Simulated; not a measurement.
**TeO2 (space group P2_12_12_1, No. 19)**

```
TeO2
1.0
    4.29274     0.00000     0.00000
    0.00000     4.94157     0.00000
    0.00000     0.00000     8.56363
Te O
4 8
Direct
  0.86246   0.02820   0.10159
  0.63754   0.97180   0.60159
  0.36246   0.47180   0.89841
  0.13754   0.52820   0.39841
  0.27829   0.14049   0.04006
  0.22171   0.85951   0.54006
  0.77829   0.35951   0.95994
  0.72171   0.64049   0.45994
  0.68079   0.77107   0.78546
  0.81921   0.22893   0.28546
  0.18079   0.72893   0.21454
  0.31921   0.27107   0.71454
```

Level of theory: PBEsol, PAW, cutoff 420 eV, without spin-orbit coupling. k-mesh 6×6×3 (Γ-centred); smearing 0.05 eV (Fermi–Dirac).

| Quantity | Result |
|---|---|
| Volume per atom | 15.14 Å³ |
| Density | 5.84 g/cm³ |
| Band gap | 2.95 eV, indirect, Γ–X (50 % along) → k = (1/3, 1/3, 0) in the run's primitive reciprocal basis |
| Electron mass | 0.41 mₑ along a, 0.80 mₑ along b, 0.92 mₑ along c |
| Total energy | -2673.746 eV/atom (σ→0; compares only within this code and set-up) |

Spin-orbit coupling, missing from the scalar runs, can matter with Te. Effective masses come from finite differences of ±0.01 Å⁻¹. Whether these cells are dynamically stable was not tested.
